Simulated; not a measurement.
Starting geometry of a relaxation of a model of amorphous Si39N60 on 4H silicon carbide (0001), as a relaxation without the moments of this run left it. It is a model cell: composition and starting density were chosen by hand.

```xyz
195
Lattice="9.2823 0.0000 0.0000 0.0000 10.7182 0.0000 0.0000 0.0000 21.5771" Properties=species:S:1:pos:R:3 pbc="T T T"
C      0.1651     1.3509    21.2163
C      1.2744     4.2910     0.2465
C      9.1568     6.9939     0.2599
C      1.5598     9.6385     0.4149
C      2.9933     1.6633     0.1467
C      4.3457     4.2952     0.2747
C      3.0361     7.0289     0.1378
C      4.6750     9.6990     0.3016
C      6.0508     1.7389     0.3192
C      7.5013     4.4510     0.4449
C      6.2572     7.0953     0.1230
C      7.7873     9.8054     0.2526
C      9.2479    10.6636     2.8230
C      1.4517     2.5786     2.7537
C      9.1801     5.2811     2.8244
C      1.4770     7.9299     2.7631
C      3.0572    10.6553     2.7426
C      4.5439     2.5901     2.8229
C      2.9596     5.2874     2.7939
C      4.5830     7.9350     2.7459
C      6.1504    10.6506     2.7705
C      7.6764     2.5883     2.8332
C      6.0261     5.2980     2.7552
C      7.6733     7.9839     2.8159
C      1.5440     0.8548     5.3319
C      9.2587     3.5120     5.3180
C      1.4849     6.2172     5.3514
C      9.2545     8.8800     5.3254
C      4.6165     0.8548     5.3510
C      3.0532     3.5414     5.3421
C      4.5707     6.2105     5.3513
C      3.0350     8.8874     5.2959
C      7.7247     0.8222     5.3159
C      6.1501     3.5276     5.3399
C      7.6474     6.1866     5.2940
C      6.1148     8.8872     5.2937
C      0.0643    10.6917     7.8439
C      1.5731     2.6763     7.8856
C      9.2177     5.3261     7.7824
C      1.5029     8.0205     7.9663
C      3.1072    10.6841     7.8735
C      4.6580     2.7028     7.9360
C      3.0443     5.3760     7.8958
C      4.5796     8.0509     7.8653
C      6.2276    10.6938     7.8209
C      7.7655     2.6037     7.7906
C      6.1485     5.3308     7.9451
C      7.6844     8.0195     7.7105
Si     0.0727    10.4866     0.9794
Si     1.4978     2.5123     0.8472
Si     9.0672     5.2392     0.9382
Si     1.4340     7.8792     0.8317
Si     3.1090    10.5424     0.7418
Si     4.5089     2.5290     0.9493
Si     2.8546     5.2007     0.9035
Si     4.5678     7.9553     0.8204
Si     6.1507    10.6463     0.8279
Si     7.4339     2.7458     1.0001
Si     5.9274     5.2141     0.8207
Si     7.7329     8.0263     0.9483
Si     1.5294     0.8154     3.4298
Si     9.2174     3.4982     3.4311
Si     1.4421     6.1851     3.4521
Si     9.2485     8.8515     3.4345
Si     4.5969     0.8048     3.4319
Si     3.0049     3.5011     3.4312
Si     4.5239     6.1844     3.4343
Si     3.0284     8.8621     3.3664
Si     7.6823     0.8029     3.4329
Si     6.0910     3.5132     3.4358
Si     7.6139     6.1704     3.3986
Si     6.1056     8.8757     3.3984
Si     0.0070    10.6721     5.9565
Si     1.5271     2.6397     5.9810
Si     9.2126     5.3078     5.9171
Si     1.5104     8.0017     5.9940
Si     3.0766    10.6637     5.9725
Si     4.6075     2.6535     5.9995
Si     3.0313     5.3339     5.9872
Si     4.5677     8.0122     5.9509
Si     6.1731    10.6696     5.9437
Si     7.7194     2.6047     5.9273
Si     6.1197     5.3116     5.9934
Si     7.6703     7.9885     5.8706
Si     0.0445     1.7517     8.5083
Si     1.4831     4.4820     8.4595
Si     9.1598     7.1107     8.4006
Si     1.5722     9.8097     8.6026
Si     3.1355     1.7634     8.4974
Si     4.5631     4.5214     8.6288
Si     3.0629     7.1684     8.5750
Si     4.6879     9.8535     8.5015
Si     6.2555     1.7674     8.4708
Si     7.7253     4.3499     8.4349
Si     6.1610     7.1694     8.4098
Si     7.8122     9.7797     8.3813
Si     8.2228    10.0658    19.9844
Si     6.3445     9.0767    10.7305
Si     1.5968     1.5601    18.9983
Si     2.6792     5.4816    11.0194
Si     0.0886     8.1894    17.8326
Si     3.6632     9.6485    14.4037
Si     7.5786     1.8245    14.1621
Si     4.8809     1.0223    10.8431
Si     9.0318     5.3276    10.6659
Si     0.4016     4.1268    15.3252
Si     6.0206     0.1674    17.9228
Si     6.8663     4.2489    15.6695
Si     8.4291    10.0203    15.6575
Si     3.0029     4.6339    13.9884
Si     1.1504     4.3487    19.9343
Si     5.3393     6.6495    14.3150
Si     8.6445     8.3413    11.2052
Si     8.2748     6.8614    15.3445
Si     8.6451     3.9088    18.2198
Si     0.5010     1.3290    13.5979
Si     3.1894     7.8928    16.9867
Si     5.8249     3.0297    17.9389
Si     6.9276     9.3318    13.8100
Si     2.2607     8.7429    11.6314
Si     7.8061     2.4920    11.0824
Si     0.7123     6.4112    13.1050
Si     1.6495     0.9942    10.8681
Si     2.7372     6.4073    18.8916
Si     8.4062     6.7975    20.1198
Si     3.8251     3.6209    20.1505
Si     3.5710     1.6723    16.4483
Si     3.3997     1.5639    13.3308
Si     1.6178    10.4127    16.2441
Si     5.4439     2.9331    13.1053
Si     7.0151     5.2678    12.7723
Si     4.8985     6.5421    11.0105
Si     4.1224     4.9458    16.4691
Si     6.5060     8.2747    16.9391
Si     6.7340     2.0548    20.0874
N      6.3454     1.7882    10.2099
N      8.0891     8.4727    14.7547
N      6.5924     3.7403    12.1669
N      3.2451     1.5746    10.2344
N      5.2674     3.0597    19.5300
N      7.9902     7.2414    17.0467
N      9.0889     5.3576    19.3033
N      8.5810     8.4387    19.3685
N      0.7885     3.0911    18.7833
N      0.7688     7.9803    12.2587
N      2.2087     5.5326    12.7239
N      1.6587     9.9212    10.4078
N      8.8489     6.9552    10.0919
N      1.7223     7.5590    17.9800
N      7.4144     2.8154    18.5519
N      1.3737     4.8124    10.1960
N      3.0386     7.1647    20.3638
N      2.8097     9.1023    15.8352
N      0.2708     9.6481    16.9955
N      1.8578     1.3294    12.5665
N      6.9402     9.9001    16.8947
N      3.1784     3.4564    16.2708
N      4.9564     1.2915    12.5389
N      2.1179     3.9901    15.3852
N      4.9789    10.0473    10.2802
N      2.2365     0.9488    17.3987
N      8.0336     4.0755    10.1045
N      4.1182     5.6027    14.8535
N      6.3519     2.9029    14.6687
N      7.2919     0.1591    14.5221
N      6.9460     5.7305    14.6208
N      3.7208     6.2885    17.4302
N      0.4357     0.5694    20.0196
N      5.6979     4.3986    16.9151
N      6.8897     0.3774    19.4061
N      4.7273     8.6626    17.8712
N      5.5690     6.3284    12.6028
N      0.1679     1.7229    10.2361
N      3.1288     7.2496    10.6342
N      3.4925     0.7509    14.8901
N      3.1903     9.3772    12.8430
N      2.7704     2.1461    20.2875
N      4.5893     9.8229    18.2715
N      2.7574     4.7590    19.3935
N      0.5963     0.1132    14.8865
N      8.3356     2.0838    21.1967
N      7.8972     9.5142    10.0770
N      7.1522     8.7660    12.2253
N      0.3862     5.9762    14.7786
N      8.2743     1.6161    12.5631
N      4.2825     5.0156    10.3697
N      5.2767     8.7537    14.4184
N      3.7823     3.2760    13.3496
N      9.1725     2.6449    14.6113
N      8.4210     4.2809    16.5176
N      8.6497     5.5946    12.3292
N      6.0102     7.4421    10.1264
N      5.4169     7.8290    15.6117
N      5.1613     1.5587    17.2359
N      6.6190     6.6171    20.4902
```

Calculation: PBE, scalar-relativistic without spin-orbit coupling (plane waves to 420 eV, PAW). Sampling: a 2×1×1 Γ-centred mesh; Fermi-Dirac width 0.01 eV; collinear spin, started from moments on atoms (at the end a net moment of 2.0 μB, with unpaired spins of both signs, a broken-symmetry state; no other order was tried). The cell may change along c alone.

Bonds are counted up to C-C 1.78 Å, C-Si 2.19 Å, C-N 1.76 Å, Si-Si 2.60 Å, Si-N 2.20 Å, N-N 1.70 Å. Two cations that share two anions don't count as bonded, nor two that share one unless they lie closer than C-C 1.63 Å, C-Si 2.00 Å, Si-Si 2.38 Å.

Question: What does the relaxation do?

Answer: The energy falls by 1 meV/atom in 15 steps, and the largest force component goes from 0.54 to 0.018 eV/Å. Self-consistency was reached. The volume changes by -0.1 %, to 2145.4 Å³. Stress components of up to 2.8 GPa stay. Mean coordination at one set of cut-offs (metal atoms count anions alone where O, N, F or Cl are present; crystal and film together): C 3.94 to 3.94, Si 4.05 to 4.05, N 2.98 to 2.98.

Question: How do the atoms move (Å, apart from the cell's own change and a common shift)?

Answer: 
| atom | dx | dy | dz |
|---|---|---|---|
| N195 | -0.03 | 0.15 | -0.09 |
| N152 | 0.13 | 0.09 | -0.03 |
| C8 | -0.04 | 0.02 | 0.07 |
| C11 | -0.06 | -0.04 | 0.02 |
| Si53 | -0.04 | 0.05 | 0.04 |
| Si60 | -0.04 | -0.04 | -0.01 |
| Si49 | -0.05 | 0.01 | -0.01 |
| Si125 | -0.04 | 0.01 | -0.01 |
| Si56 | 0.01 | -0.02 | -0.03 |
| C12 | -0.03 | -0.03 | 0.00 |
| Si124 | 0.04 | -0.01 | 0.01 |
| Si55 | 0.01 | 0.00 | -0.03 |
| C4 | -0.02 | 0.01 | 0.02 |
| N143 | 0.03 | 0.01 | 0.00 |
| Si59 | 0.03 | 0.02 | 0.00 |
| N167 | 0.03 | 0.00 | 0.01 |
| Si52 | -0.01 | -0.02 | -0.02 |
| N168 | 0.01 | -0.02 | 0.02 |
| N149 | 0.02 | -0.01 | 0.02 |
| N179 | -0.02 | 0.01 | 0.02 |
| C5 | -0.02 | 0.01 | 0.01 |
| C10 | 0.01 | -0.02 | 0.00 |
| N142 | -0.02 | -0.01 | 0.00 |
| Si57 | 0.01 | 0.02 | 0.01 |
| N170 | -0.02 | -0.01 | 0.01 |
| C1 | -0.01 | -0.01 | 0.02 |
| C16 | 0.01 | 0.01 | -0.02 |
| C7 | 0.00 | -0.01 | -0.02 |
| N181 | -0.02 | -0.01 | 0.01 |
| C19 | 0.01 | 0.00 | -0.02 |
| C3 | -0.02 | -0.01 | -0.01 |
| Si50 | -0.01 | 0.01 | 0.00 |
| N150 | 0.00 | -0.02 | -0.01 |
| C20 | 0.00 | 0.01 | -0.02 |
| Si67 | 0.01 | 0.00 | -0.02 |
| C23 | 0.01 | -0.01 | 0.01 |
| N154 | 0.01 | -0.01 | 0.00 |
| Si111 | -0.02 | 0.00 | 0.00 |
| N144 | -0.01 | -0.01 | 0.01 |
| C6 | 0.02 | -0.01 | 0.00 |
| Si101 | 0.02 | 0.00 | 0.00 |
| Si117 | 0.02 | 0.00 | 0.01 |
| Si54 | -0.01 | 0.02 | 0.00 |
| N156 | 0.01 | 0.00 | 0.01 |
| Si63 | 0.01 | 0.00 | -0.01 |
| Si134 | 0.01 | 0.00 | 0.01 |
| Si97 | -0.01 | -0.01 | 0.00 |
| Si64 | 0.00 | 0.00 | -0.01 |
| N171 | 0.01 | 0.00 | 0.00 |
| Si61 | -0.01 | 0.01 | 0.00 |
| C9 | -0.01 | 0.00 | 0.00 |
| N141 | 0.01 | 0.00 | 0.01 |
| N140 | -0.01 | 0.01 | -0.01 |
| N153 | 0.01 | 0.00 | 0.01 |
| C21 | -0.01 | 0.00 | 0.00 |
| N189 | 0.01 | -0.01 | 0.01 |
| Si65 | 0.00 | 0.01 | 0.01 |
| Si109 | 0.01 | 0.00 | 0.00 |
| Si115 | -0.01 | -0.01 | 0.00 |
| C31 | 0.00 | 0.00 | -0.01 |
| Si58 | -0.01 | 0.00 | 0.00 |
| C27 | 0.00 | 0.00 | -0.01 |
| N178 | 0.01 | 0.00 | -0.01 |
| N193 | 0.01 | 0.00 | 0.01 |
| C17 | -0.01 | 0.01 | 0.00 |
| N180 | 0.01 | -0.01 | 0.00 |
| C28 | 0.00 | 0.00 | -0.01 |
| Si135 | -0.01 | 0.00 | 0.00 |
| Si66 | 0.00 | 0.01 | 0.00 |
| Si51 | 0.00 | -0.01 | 0.00 |
| C13 | -0.01 | 0.00 | 0.00 |
| Si126 | 0.00 | 0.01 | 0.00 |
| Si129 | 0.01 | 0.00 | 0.00 |
| Si99 | 0.00 | 0.00 | 0.01 |
| Si68 | 0.00 | 0.00 | -0.01 |
| N159 | 0.00 | 0.00 | 0.01 |
| N187 | 0.00 | 0.00 | 0.00 |
| Si107 | 0.00 | 0.00 | -0.01 |
| Si133 | 0.01 | 0.00 | 0.00 |
| Si106 | 0.00 | -0.01 | 0.00 |
| N165 | 0.01 | 0.00 | 0.00 |
| Si114 | 0.00 | 0.00 | 0.01 |
| N169 | 0.01 | 0.00 | 0.00 |
| Si102 | 0.00 | 0.00 | 0.00 |
| Si118 | 0.00 | 0.00 | 0.00 |
| C32 | 0.00 | 0.00 | -0.01 |
| Si79 | 0.00 | 0.00 | -0.01 |
| N176 | 0.00 | 0.00 | 0.00 |
| C24 | 0.00 | -0.01 | 0.00 |
| C14 | 0.00 | 0.00 | 0.00 |
| N188 | 0.00 | 0.00 | 0.01 |
| C2 | 0.00 | 0.00 | 0.00 |
| Si72 | 0.00 | -0.01 | 0.00 |
| Si108 | 0.00 | 0.00 | 0.00 |
| N137 | 0.00 | 0.00 | 0.00 |
| Si71 | 0.00 | 0.00 | 0.00 |
| Si70 | 0.00 | 0.00 | 0.01 |
| Si119 | 0.00 | 0.00 | 0.00 |
| N194 | 0.00 | 0.00 | -0.01 |
| Si103 | 0.00 | 0.00 | 0.00 |
| C22 | 0.00 | 0.00 | 0.00 |
| C34 | 0.00 | 0.00 | 0.00 |
| N163 | 0.00 | 0.00 | 0.00 |
| N164 | 0.00 | 0.00 | 0.00 |
| C18 | 0.00 | 0.00 | 0.00 |
| N175 | 0.00 | 0.00 | 0.00 |
| Si69 | 0.00 | 0.00 | 0.00 |
| N157 | 0.00 | 0.00 | 0.00 |
| Si121 | 0.00 | 0.00 | 0.00 |
| N184 | 0.00 | 0.00 | 0.00 |
| N177 | 0.00 | 0.00 | 0.00 |
| C33 | 0.00 | 0.00 | 0.00 |
| Si76 | 0.00 | 0.00 | 0.00 |
| Si112 | 0.00 | 0.00 | 0.00 |
| Si73 | 0.00 | 0.00 | 0.00 |
| N173 | 0.00 | 0.00 | 0.00 |
| Si62 | 0.00 | 0.00 | 0.00 |
| C43 | 0.00 | 0.00 | 0.00 |
| N161 | 0.00 | 0.00 | 0.00 |
| Si80 | 0.00 | 0.00 | 0.00 |
| C30 | 0.00 | 0.00 | 0.00 |
| Si81 | 0.00 | 0.00 | 0.00 |
| C40 | 0.00 | 0.00 | 0.00 |
| Si110 | 0.00 | 0.00 | 0.00 |
| N183 | 0.00 | 0.00 | 0.00 |
| Si84 | 0.00 | 0.00 | 0.00 |
| Si120 | 0.00 | 0.00 | 0.00 |
| N185 | 0.00 | 0.00 | 0.00 |
| C15 | 0.00 | 0.00 | 0.00 |
| Si75 | 0.00 | 0.00 | 0.00 |
| N147 | 0.00 | 0.00 | 0.00 |
| C39 | 0.00 | 0.00 | 0.00 |
| C46 | 0.00 | 0.00 | 0.00 |
| Si130 | 0.00 | 0.00 | 0.00 |
| Si122 | 0.00 | 0.00 | 0.00 |
| C35 | 0.00 | 0.00 | 0.00 |
| Si127 | 0.00 | 0.00 | 0.00 |
| N145 | 0.00 | 0.00 | 0.00 |
| N139 | 0.00 | 0.00 | 0.00 |
| Si116 | 0.00 | 0.00 | 0.00 |
| Si82 | 0.00 | 0.00 | 0.00 |
| N155 | 0.00 | 0.00 | 0.00 |
| N158 | 0.00 | 0.00 | 0.00 |
| Si128 | 0.00 | 0.00 | 0.00 |
| C37 | 0.00 | 0.00 | 0.00 |
| C44 | 0.00 | 0.00 | 0.00 |
| Si98 | 0.00 | 0.00 | 0.00 |
| Si78 | 0.00 | 0.00 | 0.00 |
| Si113 | 0.00 | 0.00 | 0.00 |
| N162 | 0.00 | 0.00 | 0.00 |
| N136 | 0.00 | 0.00 | 0.00 |
| N138 | 0.00 | 0.00 | 0.00 |
| Si104 | 0.00 | 0.00 | 0.00 |
| C48 | 0.00 | 0.00 | 0.00 |
| C25 | 0.00 | 0.00 | 0.00 |
| N160 | 0.00 | 0.00 | 0.00 |
| C29 | 0.00 | 0.00 | 0.00 |
| Si77 | 0.00 | 0.00 | 0.00 |
| Si85 | 0.00 | 0.00 | 0.00 |
| N146 | 0.00 | 0.00 | 0.00 |
| Si94 | 0.00 | 0.00 | 0.00 |
| Si83 | 0.00 | 0.00 | 0.00 |
| N166 | 0.00 | 0.00 | 0.00 |
| Si86 | 0.00 | 0.00 | 0.00 |
| C26 | 0.00 | 0.00 | 0.00 |
| N190 | 0.00 | 0.00 | 0.00 |
| Si74 | 0.00 | 0.00 | 0.00 |
| Si123 | 0.00 | 0.00 | 0.00 |
| N151 | 0.00 | 0.00 | 0.00 |
| N174 | 0.00 | 0.00 | 0.00 |
| C38 | 0.00 | 0.00 | 0.00 |
| Si93 | 0.00 | 0.00 | 0.00 |
| Si88 | 0.00 | 0.00 | 0.00 |
| Si132 | 0.00 | 0.00 | 0.00 |
| Si92 | 0.00 | 0.00 | 0.00 |
| Si100 | 0.00 | 0.00 | 0.00 |
| Si95 | 0.00 | 0.00 | 0.00 |
| Si87 | 0.00 | 0.00 | 0.00 |
| N172 | 0.00 | 0.00 | 0.00 |
| Si105 | 0.00 | 0.00 | 0.00 |
| N182 | 0.00 | 0.00 | 0.00 |
| C41 | 0.00 | 0.00 | 0.00 |
| Si91 | 0.00 | 0.00 | 0.00 |
| C36 | 0.00 | 0.00 | 0.00 |
| N148 | 0.00 | 0.00 | 0.00 |
| C47 | 0.00 | 0.00 | 0.00 |
| C45 | 0.00 | 0.00 | 0.00 |
| N191 | 0.00 | 0.00 | 0.00 |
| N192 | 0.00 | 0.00 | 0.00 |
| N186 | 0.00 | 0.00 | 0.00 |
| Si131 | 0.00 | 0.00 | 0.00 |
| Si89 | 0.00 | 0.00 | 0.00 |
| Si96 | 0.00 | 0.00 | 0.00 |
| C42 | 0.00 | 0.00 | 0.00 |
| Si90 | 0.00 | 0.00 | 0.00 |
